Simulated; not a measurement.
Here is the system:

Host crystal: corundum, with a band gap (PBE, scalar-relativistic without spin-orbit coupling).

End structure of Ni on the 1x1 (0001) surface of corundum (cut with top plane Al), one in a 1x1 cell, started at the site 'over Al at depth 1.2 Å':

```
CELL_PARAMETERS angstrom
      4.80875     0.00000     0.00000
     -2.40438     4.16450     0.00000
      0.00000     0.00000    27.50000
ATOMIC_POSITIONS crystal
  Al 0.66667 0.33333 0.37743
  O  0.65631 0.68187 0.38078
  O  0.31813 0.97443 0.38078
  O  0.02557 0.34369 0.38078
  Al 0.00000 0.00000 0.41229
  Al 0.33333 0.66667 0.42276
  O  0.31288 0.31024 0.45957
  O  0.99736 0.68712 0.45957
  O  0.68976 0.00264 0.45957
  Al 0.66667 0.33333 0.49199
  Al 0.00000 0.00000 0.50839
  O  0.97447 0.33328 0.53992
  O  0.66672 0.64120 0.53992
  O  0.35880 0.02553 0.53992
  Al 0.33333 0.66667 0.57244
  Al 0.66667 0.33333 0.58778
  O  0.64658 0.98444 0.61902
  O  0.33787 0.35342 0.61902
  O  0.01556 0.66213 0.61902
  Al 0.00000 0.00000 0.64442
  Ni 0.33333 0.66667 0.67156
```

Model: 21-atom slab, 6.7 Å thick at the start under the adsorbate (thin: gaps and levels are the slab's own), 6x6x1 mesh, Fermi-Dirac 0.01 eV, dipole correction, 9 atoms held, the rest relaxed; start symmetry kept, larger cells not searched; spin-polarised, ending with about 1.1 μB a cell, a value that depends on the mesh; orders that need a larger cell were not tried, no spin-orbit, no U, no dispersion correction. The slab shows no gap over 0.04 eV on its mesh. At the end it is bonded to Al + 3 O. In PBE this state lies 0.08 eV over the lowest of the starts that converged ('hollow Al-O-O-O over O at depth 2.3 Å').

A negative adsorption energy means that the adsorbate is more stable on the surface than in its reference.

Task: What work function of the top face does PBE run with an electronic-structure code give?

Result: 4.64 eV

Task: Give the adsorption energy against an atom of fcc Ni, ferromagnetic at the level PBE.

Result: 71.9 kcal/mol

Task: Give the change of the step from the bottom to the top vacuum level, against the clean slab at the level PBE.

Result: 0.88 eV
